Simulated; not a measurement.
Step 9 of a relaxation of a melt-quenched model of amorphous Hf18O39Mo. It is a model cell: composition and starting density were chosen by hand, and all elements were melted together.

```xyz
58
Lattice="8.7702 -0.1145 0.2114 -0.1145 9.0125 0.1023 0.2114 0.1023 9.5550" Properties=species:S:1:pos:R:3 pbc="T T T"
Hf     1.2444     3.6327     1.2866
Hf     6.4419     8.8036     9.3066
Hf     3.6856     0.0421     7.3417
Hf     7.3127     3.0504     8.0261
Hf     4.7850     1.6862     4.3218
Hf     7.3672     0.2440     5.7276
Hf     8.7460     6.2262     6.3299
Hf     0.2748     6.4249     2.9416
Hf     8.1486     3.1518     4.3537
Hf     2.3360     6.5820     9.2254
Hf     4.4184     3.1569     0.5924
Hf     6.7750     1.3670     2.1023
Hf     5.6725     5.9070     7.6313
Hf     1.5073     8.8825     4.4394
Hf     0.8497     1.1238     8.9982
Hf     3.2781     9.0233     1.5377
Hf     5.4368     6.3467     1.9147
Hf     2.9957     4.8672     4.0939
O      7.9802     0.7277     7.8582
O      6.2950     2.9254     3.5801
O      6.2222     6.8268     9.3385
O      0.8565     5.6534     1.0438
O      3.5044     7.0330     1.1755
O      2.8571     2.0607     7.5273
O      6.5334     2.1255     9.7252
O      2.1622     8.6577     9.1844
O      4.0054     5.1172     6.2805
O      8.4395     7.7837     4.9067
O      7.5314     4.9741     7.5041
O      6.8429     7.3893     6.7864
O      0.3600     1.4264     4.6608
O      4.0036     7.1253     7.8636
O      1.4108     4.2213     6.3364
O      5.1883     0.6430     6.1223
O      1.0432     6.5825     7.7753
O      6.5108     0.4389     3.9359
O      5.3061     3.7901     8.1245
O      2.8948     4.4806     8.8645
O      0.3613     3.0997     8.9249
O      2.0985    -0.2239     6.2476
O      4.4873     5.9590     3.6186
O      1.0482     4.3383     3.2697
O      4.6607     0.5893     9.0931
O      2.1628     1.7841     0.7997
O      3.1270     4.0290     2.0415
O      1.6823     6.4304     4.7058
O      5.6073     4.5139     1.1559
O      4.6682     1.7877     2.1118
O      3.4543     0.3260     3.5902
O      5.5114     8.5591     1.6709
O      7.9577     5.0898     4.8212
O      8.5018     2.4263     2.3575
O      1.3789     8.1352     2.4941
O      7.2613     6.5756     2.5306
O      8.0523     0.1172     0.8558
O      3.4999     3.0527     5.0661
O      7.2321     2.4591     6.1023
Mo     2.9609     3.8201     7.0541
```

Method: PBE, scalar-relativistic without spin-orbit coupling (plane waves to 420 eV, PAW). Sampling: the zone centre alone; Fermi-Dirac width 0.02 eV; no spin polarisation.

Predict the force on each atom.


```tsv
atom	Fx	Fy	Fz
Hf1	-0.09	-0.23	0.05
Hf2	0.11	0.08	-0.10
Hf3	0.12	-0.12	0.09
Hf4	-0.05	0.04	-0.05
Hf5	0.15	0.00	0.03
Hf6	0.02	0.03	0.05
Hf7	0.00	-0.15	0.27
Hf8	-0.21	-0.15	-0.03
Hf9	-0.04	0.13	0.06
Hf10	-0.08	0.15	-0.16
Hf11	0.01	0.11	-0.17
Hf12	0.26	-0.16	0.00
Hf13	0.05	-0.06	-0.02
Hf14	-0.22	0.17	0.19
Hf15	0.36	-0.18	0.03
Hf16	-0.08	-0.10	-0.05
Hf17	-0.17	0.03	0.07
Hf18	0.01	0.07	-0.23
O19	-0.01	-0.03	-0.02
O20	-0.07	0.02	0.06
O21	-0.01	-0.07	-0.02
O22	0.01	-0.04	0.02
O23	-0.01	-0.03	-0.04
O24	-0.02	0.04	-0.03
O25	-0.02	0.10	-0.08
O26	-0.07	0.08	0.04
O27	0.04	0.01	0.05
O28	0.17	0.04	0.17
O29	0.00	-0.19	0.09
O30	-0.10	0.13	0.04
O31	0.04	-0.13	-0.10
O32	-0.09	0.03	0.03
O33	0.36	-0.19	0.23
O34	-0.03	-0.01	0.01
O35	-0.21	-0.05	-0.21
O36	-0.07	0.06	0.05
O37	0.07	0.04	0.05
O38	-0.02	-0.04	-0.10
O39	-0.07	-0.13	0.06
O40	-0.11	0.10	-0.13
O41	-0.13	-0.06	0.06
O42	0.13	0.03	0.02
O43	0.03	-0.02	-0.18
O44	0.05	0.06	0.06
O45	-0.01	-0.06	0.02
O46	0.26	0.10	-0.27
O47	0.01	-0.06	0.00
O48	-0.09	-0.05	-0.01
O49	-0.03	0.04	-0.01
O50	0.04	0.01	0.03
O51	0.06	0.26	0.15
O52	0.06	0.15	0.02
O53	0.03	0.07	-0.06
O54	0.25	0.03	0.05
O55	-0.13	0.12	-0.10
O56	0.00	-0.02	-0.11
O57	-0.04	-0.06	0.10
Mo58	-0.39	0.05	0.02
```
(forces in eV/Å)
